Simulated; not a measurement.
Worked sum: formation energy of CaC6 (R-3m) from the elements

Subject: the formation energy of CaC6 (R-3m) from the elements. Reaction: Ca (fcc) + 6 C (graphite) → CaC6 (R-3m). A negative value means that the right-hand side lies lower. The value is per atom of the solid.

CaC6 (R-3m), 7 atoms in the cell; this is a structure built by hand that this text hasn't matched to a measured one. Conventional cell: a = 4.332 Å, b = 4.332 Å, c = 13.300 Å, α = 90.00°, β = 90.00°, γ = 120.00°.

The program with PAW potentials; structures come from PBE+D3(BJ) relaxations, nuclei static, no net charge. The program runs with its default PAW set. Other levels take these structures. The lattices are those relaxed with PBE+D3(BJ), so at other levels the solids can be strained, which adds to the spread.

Total energies of the cells in eV, at zero smearing width. They compare only within one column; the weights balance every element.

```json
[
 {"cell": "CaC6 (R-3m)", "atoms": "7", "weight": "+1", "r2SCAN+D4": "-3332.54593", "RPBE": "-3334.51643"},
 {"cell": "Ca (fcc)", "atoms": "1", "weight": "−1", "r2SCAN+D4": "-1821.68896", "RPBE": "-1821.19189"},
 {"cell": "C (graphite)", "atoms": "4", "weight": "−3/2", "r2SCAN+D4": "-1006.96431", "RPBE": "-1008.87576"}
]
```

r2SCAN+D4: (-3332.54593) − (-1821.68896) − 3/2 × (-1006.96431) = -0.411 eV; dividing by 7 atoms gives -0.06 eV/atom.

RPBE: (-3334.51643) − (-1821.19189) − 3/2 × (-1008.87576) = -0.011 eV; dividing by 7 atoms gives 0.00 eV/atom.

What follows from the r2SCAN+D4 value: A formula unit of CaC6 has 7 atoms, so it forms with -0.0586 × 7 = -0.410 eV, or -39.6 kJ/mol at 96.485 kJ/mol per eV.
